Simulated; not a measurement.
Worked example: self-consistent single point of GaGeTe (R3m, 6 atoms in the cell) in the unnamed code.

Level of theory: PBEsol, default PAW files made with PBE (plane waves; the unnamed code).

The change in words: lattice scaled by 0.98; kpoints.mp_grid.grid: 5 5 5 → 11 11 11. Reference geometry:
```xyz
6
Lattice="2.0300 1.1720 11.9689 -2.0300 1.1720 11.9689 0.0000 -2.3440 11.9689" Properties=species:S:1:pos:R:3 pbc="T T T"
Ga     0.0000     0.0000     9.1915
Ga     0.0000     0.0000    26.7652
Ge     0.0000     0.0000    11.5706
Ge     0.0000     0.0000    24.3361
Te     0.0000     0.0000     4.0801
Te     0.0000     0.0000    31.8266
```

Reference input (self-consistent single point, DFT, PBEsol, plane waves, default PAW files made with PBE): basis.ecutwfc = 420 eV; kpoints.mp_grid.grid = 5 5 5; hamiltonian.xc = pbesol; hamiltonian.pseudopotentials = {kind: paw} (the program's default PAW files); scf.occupations.method = gaussian; scf.occupations.width = 0.05 eV. This run's input differs from it in these lines:

Unnamed-code input:
```diff
@@ -2,5 +2,5 @@
   lattice:
-    - [2.029977, 1.172007, 11.968892]
-    - [-2.029977, 1.172007, 11.968892]
-    - [0.000000, -2.344015, 11.968892]
+    - [1.989377, 1.148567, 11.729514]
+    - [-1.989377, 1.148567, 11.729514]
+    - [0.000000, -2.297135, 11.729514]
   atoms:
@@ -15,3 +15,3 @@
 kpoints:
-  mp_grid: { grid: [5, 5, 5] }
+  mp_grid: { grid: [11, 11, 11] }
 hamiltonian:
```

Log, with long lists cut:

```
SCF iter   1: F=—  HF=-29797.569627 eV  |F-HF|=—  |Δ(HF+E_count)|=         —  Δρ=2.78e-3  dr2=1.98e-2  ethr=1.77e-3  ⟨swp⟩=7.1  Hψ=29308  notcnv=0  defer=42
all-band conjugate gradients solve this SCF's bands
preconditioner: auto → Resta (q_TF=auto, 2.458 Å⁻¹)
SCF iter   2: F=—  HF=-29797.559281 eV  |F-HF|=—  |Δ(HF+E_count)|=   1.03e-2  Δρ=1.56e-3  dr2=4.87e-3  ethr=2.30e-5  ⟨swp⟩=2.1  Hψ=12474  notcnv=0  defer=232
   [... lines left out ...]
SCF iter   5: F=—  HF=-29797.558636 eV  |F-HF|=—  |Δ(HF+E_count)|=   3.88e-5  Δρ=7.90e-5  dr2=1.37e-5  ethr=1.25e-7  ⟨swp⟩=3.0  Hψ=13394  notcnv=0  defer=232
SCF iter   6: F=—  HF=-29797.558646 eV  |F-HF|=—  |Δ(HF+E_count)|=   9.70e-6  Δρ=4.14e-5  dr2=3.85e-6  ethr=1.60e-8  ⟨swp⟩=2.0  Hψ=13386  notcnv=0  defer=232
SCF iter   7: F=—  HF=-29797.558646 eV  |F-HF|=—  |Δ(HF+E_count)|=   3.30e-7  Δρ=1.15e-5  dr2=2.31e-7  ethr=4.48e-9  ⟨swp⟩=2.0  Hψ=11935  notcnv=0  defer=232
SCF iter   8: F=-29797.558646 eV  HF=-29797.558646 eV  |F-HF|=1.16e-8  |Δ(HF+E_count)|=   1.28e-7  Δρ=4.10e-6  dr2=2.31e-8  ethr=1.16e-10  ⟨swp⟩=10.5  Hψ=31592  notcnv=0
SCF 1 converged in 8 iterations: F = -29797.558646 eV  dr2 = 2.31e-8
Free energy (F): -29797.558646 eV
Internal energy: -29797.558646 eV  (E = F + TS)
E sigma→0 (E₀):  -29797.558646 eV
Fermi energy:    8.307523 eV
--- Forces (eV/Å), atoms counted from 1 ---
  atom   1  Ga     0.00000000     0.00000001    -0.67023763
  atom   2  Ga    -0.00000000     0.00000000    -0.10308362
  atom   3  Ge     0.00000000    -0.00000001     0.44132734
  atom   4  Ge     0.00000000    -0.00000000     0.00687139
  atom   5  Te    -0.00000000    -0.00000001     0.54503109
  atom   6  Te    -0.00000000     0.00000000    -0.21990875
--- Stress (GPa, compression-positive) ---
        2.976416       0.000000       0.000000
        0.000000       2.976416      -0.000000
       -0.000000      -0.000000       4.024589
  P = ⅓ Tr σ = 3.3258 GPa (33.258 kbar)
  The stress holds the Pulay correction. Without it, at fixed plane waves, as pw.x and ABINIT print it: P = 3.2972 GPa
```

The run converged in 8 iterations. Against the reference run the free energy stays essentially unchanged (within 1 meV/atom), the pressure goes from -0.05 to 3.33 GPa, the largest force moves little (0.667 to 0.670 eV/Å) and the gap on the mesh goes from 0.508 to 0.540 eV. Lattice and k-mesh change together here, so these differences can't be put down to compression alone: the near-equal energies don't show that compression costs nothing, since a shift from the coarse 5 5 5 mesh can offset its cost, and the two gaps are sampled at different k-points. Both are only upper bounds on the gap at this level, since these odd, Γ-centred meshes leave out the zone-boundary points with a coordinate of ½, where band edges may lie.

The starting cell comes from a database of computed structures (which also holds hypothetical and non-ambient phases and stackings), without a prior relaxation at this level. Its lattice was rescaled by up to half a per cent. One atom was moved a little off its site on purpose, which lowers the symmetry from the parent crystal's R-3m to R3m. For this run, on top of that: lattice scaled by 0.98. Spin-orbit coupling is off. With a pressure of about 3 GPa the cell is away from its equilibrium volume at this level. The unnamed code's pressure includes its estimate of the finite-basis (Pulay) stress.

Cost on one core of a shared machine: roughly 2 min.
